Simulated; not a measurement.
**A computed series for MgS: point defects**

The reference is a 24-atom supercell of MgS in the rock salt structure (space group Fm-3m, No. 225; a = 5.230 Å) at its relaxed geometry.

One neutral defect a cell, atoms relaxed at fixed cell.

Computed with an electronic-structure code, PBE, PAW, cutoff 420 eV, no SOC.

```tsv
variant	gap of the supercell	total moment of the cell	pressure
perfect supercell	2.76 eV	–	0.0 GPa
Li interstitial (started 2.26 Å from the nearest host atom)	zero	0.0 μB	2.9 GPa
Mg vacancy, symmetric start	zero	0.0 μB	-0.5 GPa
Mg interstitial (started 1.85 Å from the nearest host atom), symmetric start	zero	0.3 μB	7.0 GPa
Si on a S site	zero	0.6 μB	1.5 GPa
S vacancy	1.09 eV	0.0 μB	-1.0 GPa
```

Other magnetic orders, which the real material may have, were not ruled out. The cell is small, so the values are those of an ordered compound at a high defect concentration; dilute-limit values will differ. A case with no gap was solved on a k-mesh chosen for an insulator, which is coarse for it. Defects with a symmetric start kept the site's symmetry and may sit on a saddle; the others started slightly shaken. Starting moments died away, wholly or in part, for Li interstitial (started 2.26 Å from the nearest host atom), Mg vacancy, Mg interstitial (started 1.85 Å from the nearest host atom) and S vacancy; another magnetic solution may exist.
